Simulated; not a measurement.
**Na on the Sn site (orthorhombic SnSe host)**

The numbers are results of PBE-D3(BJ), PAW (plane waves to 420 eV), not measurements. A supercell of 72 sites (1×3×3 repeats of a cell of 8 atoms) was used; the energies come from a 2×2×2 shifted sampling of its zone. Site at the start: the Sn site. Energies of charged states are corrected for periodic images (point charge plus alignment at distant sites). Dielectric constants: PBE linear response of the host. Host gap at this level: 0.42 eV. These values are not converged in cell size to better than tenths of an eV. PBE underestimates the host's gap, which shifts levels and can delocalise carriers. Spin–orbit coupling is left out, which matters for these heavy elements. Each state is the lowest found from its start.

Charges with a result: +1, 0, −1. Others weren't obtained, and one of them could lie lower, also by skipping a charge.

```csv
charge,moment (μB),point group,largest move off a lattice site (Å),image correction with alignment (eV)
+1*,not spin-polarised,Cs,0.13,–
0*,quenched,–,0.11,–
−1,not spin-polarised,Cs,0.10,0.16
```

* At this level the carrier isn't localised at the defect: at charge +1 holes occupy the valence band; at charge 0 holes occupy the valence band. Such a state is shallow or no state of the defect, and this cell gives it no level.

Point groups are those of the whole cell at tolerances of 0.03 and 0.1 Å ("near" where only the looser one holds); none is given for unsettled states.

Starting moments that weren't kept: charge 0 began with 1 μB and ended with 0.0.

Flagged in the runs: a host whose relaxation on this sampling wasn't shown to rest, a strain field that reaches the edge of the cell.

All states together cost roughly 7 core-hours.
